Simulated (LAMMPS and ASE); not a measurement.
Interatomic potentials scored against PBE on 5 thermal frames of Ge (diamond structure), 64 atoms, from DFT MD at 910 K and 0 GPa (started from the crystal, below germanium's melting point).

Reference: DFT, PBE, plane waves, the unnamed code's default PAW set, run with the unnamed code at one k-point, whose own sampling error enters the misses (in the pressure it can be as large as the smaller misses); rms force 0.76 eV/Å, static pressure -0.7 GPa, which carries the basis error of a finite cutoff. Potentials ran in LAMMPS and ASE. The MPtrj networks were trained on PBE and PBE+U, and their training set holds relaxations of crystals, many of these compositions among them. Potentials trained on another functional, or fitted to measurement, also carry the gap between that and the reference.

- SevenNet-l3i5: SevenNet-l3i5, trained on MPtrj
- SevenNet-0: SevenNet-0, trained on MPtrj
- SNAP Ge_Zuo_JPCA2020.snap: classical MD, LAMMPS pair style snap, file Ge_Zuo_JPCA2020.snap
- SiCGe.tersoff-Si(D)-Ge: classical MD, LAMMPS pair style tersoff, file SiCGe.tersoff (SiCGe.tersoff-Si(D)-Ge)
- Ge.tersoff: classical MD, LAMMPS pair style tersoff, file Ge.tersoff
- CHGNet r2SCAN: CHGNet transfer-learned on r2SCAN data
- fitted Lennard-Jones: Lennard-Jones 12-6 pair potential, with sigma and epsilon fitted to these very forces
- SNAP Ge_Zuo_JPCA2020.quadratic.snap: classical MD, LAMMPS pair style snap, file Ge_Zuo_JPCA2020.quadratic.snap
- CHGNet 0.3.0: CHGNet 0.3.0, trained on MPtrj (PBE and PBE+U)

```json
[
 {"potential": "SevenNet-l3i5", "force RMSE (eV/Å)": "0.13", "RMSE over rms force": "0.17", "force correlation": "0.99", "relative energy RMSE (meV/atom)": "1.1", "static pressure miss (GPa)": "-2.7"},
 {"potential": "SevenNet-0", "force RMSE (eV/Å)": "0.20", "RMSE over rms force": "0.26", "force correlation": "0.99", "relative energy RMSE (meV/atom)": "2.3", "static pressure miss (GPa)": "…"},
 {"potential": "SNAP Ge_Zuo_JPCA2020.snap", "force RMSE (eV/Å)": "0.24", "RMSE over rms force": "0.32", "force correlation": "0.96", "relative energy RMSE (meV/atom)": "3.8", "static pressure miss (GPa)": "-0.2"},
 {"potential": "SiCGe.tersoff-Si(D)-Ge", "force RMSE (eV/Å)": "1.1", "RMSE over rms force": "1.46", "force correlation": "0.81", "relative energy RMSE (meV/atom)": "7.1", "static pressure miss (GPa)": "-6.9"},
 {"potential": "Ge.tersoff", "force RMSE (eV/Å)": "1.2", "RMSE over rms force": "1.61", "force correlation": "…", "relative energy RMSE (meV/atom)": "5.9", "static pressure miss (GPa)": "-10.4"},
 {"potential": "CHGNet r2SCAN", "force RMSE (eV/Å)": "0.53", "RMSE over rms force": "0.70", "force correlation": "0.86", "relative energy RMSE (meV/atom)": "6.1", "static pressure miss (GPa)": "…"},
 {"potential": "fitted Lennard-Jones", "force RMSE (eV/Å)": "0.40", "RMSE over rms force": "0.52", "force correlation": "0.85", "relative energy RMSE (meV/atom)": "5.8", "static pressure miss (GPa)": "…"},
 {"potential": "SNAP Ge_Zuo_JPCA2020.quadratic.snap", "force RMSE (eV/Å)": "0.22", "RMSE over rms force": "0.29", "force correlation": "0.98", "relative energy RMSE (meV/atom)": "3.3", "static pressure miss (GPa)": "+0.7"},
 {"potential": "CHGNet 0.3.0", "force RMSE (eV/Å)": "0.35", "RMSE over rms force": "0.46", "force correlation": "0.95", "relative energy RMSE (meV/atom)": "4.3", "static pressure miss (GPa)": "-1.9"}
]
```

Q: Fill in the missing entries.

A: 
- SevenNet-0, static pressure miss (GPa): -1.8
- fitted Lennard-Jones, static pressure miss (GPa): +2.8
- Ge.tersoff, force correlation: 0.77
- CHGNet r2SCAN, static pressure miss (GPa): -3.8
